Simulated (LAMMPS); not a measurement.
Size effects in liquid SiC (melted from zinc blende) at 3190 K and zero pressure.

Level of theory: classical MD, pair style edip/multi, file SiC.edip; code LAMMPS.

| atoms | volume | first peak of g(r), C-Si | D(C) | D(Si) | rough cost (core-seconds per simulated ps) |
|---|---|---|---|---|---|
| 64 | 14.73 ± 0.08 Å³/atom | 1.98 Å, height 3.2 | (7 ± 2) × 10^-5 cm²/s | (1.55 ± 0.10) × 10^-4 cm²/s | 0.14 |
| 216 | 14.79 ± 0.02 Å³/atom | 1.97 Å, height 3.2 | (8.7 ± 0.5) × 10^-5 cm²/s | (1.35 ± 0.08) × 10^-4 cm²/s | 0.7 |
| 1000 | 14.77 ± 0.02 Å³/atom | 1.96 Å, height 3.1 | (9.3 ± 0.2) × 10^-5 cm²/s | (1.53 ± 0.06) × 10^-4 cm²/s | 2.5 |

Periodic images slow diffusion in small cells, by a term that falls as 1/L. D(C) rises with cell size as expected, but D(Si) shows no such trend, and one run per size can't tell whether scatter hides it. Costs are rough.

Caution: at ambient pressure real SiC sublimes or decomposes before or as it melts, so this liquid is the model's.

Caution: a run this short can hold a crystal over, or a liquid under, the potential's own melting point, which these runs don't give.

Errors of D are the spread over four groups of atoms in one short run; a floor of about 5 %, a picked value, is safer.

Errors shown are sampling errors alone.
